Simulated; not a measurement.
# GaN under load (space group F-43m): band-edge transport data

Here is the system:

```yaml
crystal:
  lattice:
    - [0.00000, 2.19534, 2.19534]
    - [2.19534, 0.00000, 2.19534]
    - [2.19534, 2.19534, 0.00000]
  atoms:
    - { symbol: Ga, position: [0.00000, 0.00000, 0.00000] }
    - { symbol: N, position: [0.25000, 0.25000, 0.25000] }
```

All values below come from PBE with spin-orbit coupling, rigid bands (plane waves, PAW). Condition of this run: hydrostatic pressure of 16 GPa (compression positive) (the target of the relaxation). Geometry: cell and atoms relaxed with PBEsol, then loaded as said.

| Property | Value |
|---|---|
| band gap | 2.22 eV |
| electron conductivity mass (300 K, dilute) | 0.21 mₑ |
| hole conductivity mass (300 K, dilute) | 0.94 mₑ |
| effective density of states N_c (300 K) | 2.3e18 cm⁻³ |
| effective density of states N_v (300 K) | 1.2e20 cm⁻³ |
| density-of-states mass, electrons | 0.20 mₑ |
| density-of-states mass, holes | 2.8 mₑ |
| Seebeck coefficient, n-type 1e19 cm⁻³, 300 K | -116 μV/K |
| best n-type power factor at 300 K for τ = 10 fs (best axis; densities from 1e16 to 1e21 cm⁻³ tried, whether or not they can be reached) | 1.77 μW/(cm·K²) at 1e19 cm⁻³ |
| Seebeck coefficient, p-type 1e19 cm⁻³, 300 K | 432 μV/K |
| best p-type power factor at 300 K for τ = 10 fs (best axis; densities from 1e16 to 1e21 cm⁻³ tried, whether or not they can be reached) | 21 μW/(cm·K²) at 3e20 cm⁻³ |

Rigid bands; masses and Seebeck coefficients take one relaxation time τ for all states and one kind of carrier; polarons and phonon drag are left out. Geometry: cell and atoms relaxed with PBEsol.

GaN under load (space group F-43m) is not the form stable at room temperature and pressure; it is a metastable, high-pressure, high- or low-temperature or hypothetical form.
